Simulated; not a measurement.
Data:

End structure of OH on the 1x1 (10-10) surface of wurtzite ZnO (cut with top plane O + Zn), one in a 2x1 cell, started at the site 'over O at depth 0.9 Å':

```
CELL_PARAMETERS angstrom
      6.55898     0.00000     0.00000
      0.00000     5.29379     0.00000
      0.00000     0.00000    28.50000
ATOMIC_POSITIONS crystal
  O  0.25000 0.37743 0.33452
  O  0.75000 0.37743 0.33452
  Zn 0.25000 0.03125 0.34633
  Zn 0.75000 0.03125 0.34633
  O  0.00000 0.87215 0.36753
  O  0.50000 0.87215 0.36753
  Zn 0.00000 0.49479 0.36289
  Zn 0.50000 0.49479 0.36289
  O  0.00000 0.37176 0.43285
  O  0.50000 0.37176 0.43285
  Zn 0.00000 0.99599 0.43628
  Zn 0.50000 0.99599 0.43628
  O  0.25000 0.87015 0.46746
  O  0.75000 0.87015 0.46746
  Zn 0.25000 0.49048 0.46515
  Zn 0.75000 0.49048 0.46515
  O  0.24115 0.37089 0.53223
  O  0.75886 0.37089 0.53223
  Zn 0.24639 0.99299 0.53459
  Zn 0.75362 0.99298 0.53459
  O  0.00000 0.87079 0.56732
  O  0.50000 0.86552 0.56325
  Zn 0.00001 0.49157 0.57045
  Zn 0.50000 0.49125 0.56142
  O  0.00002 0.37029 0.63930
  O  0.50002 0.34982 0.62426
  Zn 0.00003 0.98812 0.63698
  Zn 0.50000 0.98215 0.63224
  O  0.25255 0.85841 0.65941
  O  0.74748 0.85845 0.65941
  Zn 0.27382 0.49402 0.66508
  Zn 0.72623 0.49405 0.66507
  O  0.50006 0.45357 0.71377
  H  0.50006 0.59557 0.73541
```

Model: 34-atom slab, 9.4 Å thick at the start under the adsorbate (thin: gaps and levels are the slab's own), 3x4x1 mesh, Fermi-Dirac 0.01 eV, dipole correction, single point; on the structure that PBE left under its start's symmetry; spin-polarised, ending with about 0.9 μB a cell, a value that depends on the mesh; orders that need a larger cell were not tried, no spin-orbit, no U, no dispersion correction. The slab shows no gap on its mesh. The program's check for a lower electronic state was not made. At the end it is bonded to 2 Zn. In PBE it is, or lies within 0.03 eV of, the lowest of the starts that converged; the order may differ at this level.

A negative adsorption energy means that the adsorbate is more stable on the surface than in its reference.

What is the computed change of the step from the bottom to the top vacuum level, against the clean slab (unnamed code with r2SCAN, at the PBE geometry and the start's symmetry)?

0.17 eV

Give the adsorption energy against H2O(g) − ½ H2(g) at the same level at the level r2SCAN, at the PBE geometry and the start's symmetry.

1.35 eV

What work function of the top face does r2SCAN, at the PBE geometry and the start's symmetry give?

6.15 eV
